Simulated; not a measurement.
The starting structures come from a database of crystals and need not be the phases stable at ambient conditions.

Here is the system:

```
CELL_PARAMETERS angstrom
      5.64058     0.00000     0.00000
      0.00000     5.64058     0.00000
      0.00000     0.00000     5.64058
ATOMIC_POSITIONS crystal
  Mg 0.75000 0.00000 0.50000
  Mg 0.25000 0.00000 0.50000
  Mg 0.50000 0.25000 0.00000
  Mg 0.50000 0.75000 0.00000
  Mg 0.00000 0.50000 0.75000
  Mg 0.00000 0.50000 0.25000
  O  0.75000 0.50000 0.00000
  O  0.25000 0.50000 0.00000
  O  0.00000 0.25000 0.50000
  O  0.00000 0.75000 0.50000
  O  0.50000 0.00000 0.75000
  O  0.50000 0.00000 0.25000
```

Space group of this cell: Pm-3n. The cell is taken as given; by r2SCAN its mean pressure is -3.3 GPa.

Level of theory: r2SCAN (plane waves, PAW).

The current runs along the normal of the first two printed vectors; no spin-orbit coupling. Scaled by the factor s: all lengths (ions clamped). Meshes 6×6×6 and 6×6 across the current in all rows.

```
s     mean pressure (GPa)  band gap (eV)
----  -------------------  -------------
0.98                  2.8              ?
1.00                 -3.3           3.32
1.02                 -7.9           3.18
```

Question: Take the slope of the band gap against ln s from the two given rows, extrapolate to s = 0.98, and say what the run there gives.

Answer: Slope = (3.18 − 3.32) / ln 1.02 = -7.07 eV. The line gives 3.32 + (-7.07) × ln 0.98 = 3.46 eV. The run gives 3.45 eV, which is on the line to within about 0.01 eV, the rounding of the gaps.
